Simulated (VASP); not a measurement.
## ZnSe: transverse stress against strain

ZnSe (zinc blende, F-43m, 22.361 Å³/atom and stress up to 0.20 GPa in the relaxed cell, cube axes along x, y and z) under a strain ε along a cube axis (axis z), the other axes held. PBEsol in VASP (plane waves, PAW), 480 eV, 10×10×10 Γ-centred mesh, Gaussian smearing 0.05 eV; ions are relaxed, or left where forces stay under 0.02 eV/Å, within the symmetry of each cell. Stress is positive for a compressed cell.

Here s stands for strain and y for stress xx.

```
strain (%)  stress xx (GPa)
----------  ---------------
-1.50                  1.06
-1.00                  0.76
-0.50                  0.48
0.00                   0.20
0.50                  -0.06
1.00                  -0.32
1.50                  -0.57
3.00                      ?
```

The 7 complete rows are fitted with a straight line, y against s. Means: s 0, y 0.221. About the means, the sum of products is -3.7950 and the sum of squares of s is 7.0000; the slope is their ratio. Least squares gives y = 0.221 - 0.5421·s. Residuals (row less fit): 0.026, -0.003, -0.012, -0.021, -0.010, 0.001, 0.022; standard error 0.019 (degrees of freedom: 5). The slope gives the elastic constant C12 = 54.2 ± 0.7 GPa (± standard error of the fit, which holds the terms cut off).

What does the fit predict for y at s = 3.00, and how far is the calculated value from it?

y = 0.221 - 0.5421 × 3.0 = -1.405 GPa. The calculation gives -1.26 GPa, 0.145 GPa above the prediction (6.2 % of the range of y in the table). The row lies outside the fitted rows, so this is an extrapolation. From the scatter of the fitted rows alone, a prediction at this place has a standard error of 0.030 GPa, so the miss is 4.8 times that.

A polynomial of degree 2 through the 12 other runs of the series gives -1.25 there, so most of the miss is curvature that the fit leaves out. Rows are the converged runs of the series near zero and its far end, less any whose ions stayed unrelaxed beside relaxed ones; series whose fitted rows scatter by over a few per cent of the range, as at a crossing or softening among them, aren't shown in this form. Most that stay on the fit to the last digits aren't either.
